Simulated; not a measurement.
System: cubic perovskite BaZrO₃. Method: r²SCAN (plane waves, PAW).

Run with plane-wave cutoff 560 eV, 8×8×8 k mesh, Fermi–Dirac smearing 0.01 eV, scalar-relativistic PAW data made under PBE.

Properties against volume:

```
V (Å³/atom)  P (GPa)  direct gap at Γ (eV)  smallest gap on the k mesh (eV)
-----------  -------  --------------------  -------------------------------
13.979         11.57                 4.034                            3.890
14.276          7.29                 4.013                            3.838
14.574          3.45                 3.988                            3.785
14.871          0.00                 3.959                            3.732
15.168         -3.10                 3.928                            3.679
15.466         -5.88                 3.893                            3.626
15.763         -8.38                 3.856                            3.573
```

The fundamental gap (3.73 eV at the equilibrium volume, with added k points) lies elsewhere than Γ–Γ.

Measured, for comparison: band gap 5.3 eV (temperature not stated, no zero-point or thermal correction, first of three measured values (5.3, 4.86, 4.8); as tabulated in Lindman et al. (2015), arXiv:1503.06612).

Spin–orbit coupling is not included.

The program is an electronic-structure code.
